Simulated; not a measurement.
## A short convergence ladder for CoPt (P4/mmm, 2 atoms in the cell)

```
CELL_PARAMETERS angstrom
      2.70345     0.00000     0.00000
      0.00000     2.70345     0.00000
      0.00000     0.00000     3.71850
ATOMIC_POSITIONS crystal
  Co 0.00000 0.00000 0.00000
  Pt 0.50000 0.50000 0.50000
```
Moments meant for the start (each program seeds them in its own way; μB, in the order of the atoms Co Pt): 2.0 0.0.

Base method: PBE (plane waves, PAW).

Base settings: basis.ecutwfc = 420 eV; kpoints.mp_grid.grid = 12 12 9; hamiltonian.xc = pbe; hamiltonian.pseudopotentials = {kind: paw} (the program's default PAW files); magnetization.spin_polarized = true; scf.occupations.method = gaussian; scf.occupations.width = 0.1 eV.

The count of work is k-points × plane waves × bands × iterations; it is no time. Core times come from one kind of shared machine, to one figure; runs under 30 s give none.

**The size of a vacancy's supercell**

On CoPt (P4/mmm, 4 atoms in the cell), and larger cells.

Steps: 2 x 1 x 1 supercell, one Co atom taken out, nothing relaxed; 2 x 2 x 1 supercell, one Co atom taken out, nothing relaxed; and so on, with the mesh thinned in proportion.

Only quantities that move along the ladder and can be compared are tabulated.

| atoms | energy of the cell with the vacancy less the whole one (holds the removed atom on the program's zero: only its change counts) (eV) | count of work / last | core time / last (rough) |
|---|---|---|---|
| 4 | 5127.382 | 0.32 | 0.3 |
| 8 | 5127.512 | 0.41 | 0.3 |
| 16 | 5127.422 | 1.0 | 1 |

Smallest size that holds the energy of the cell with the vacancy less the whole one (holds the removed atom on the program's zero: only its change counts) within 0.05 eV: not settled: the last two steps still differ by 0.090 eV, over half the tolerance, so the ladder does not show it.

On the base run: the starting cell has typed, rounded lattice constants, without a prior relaxation at this level. Its lattice was rescaled by up to half a per cent. The magnetic order is the one reached from the typed start; others were not searched systematically.

Left out of this page: 1 run of the series stopped by limits of time or memory.

Keys are those of the program.
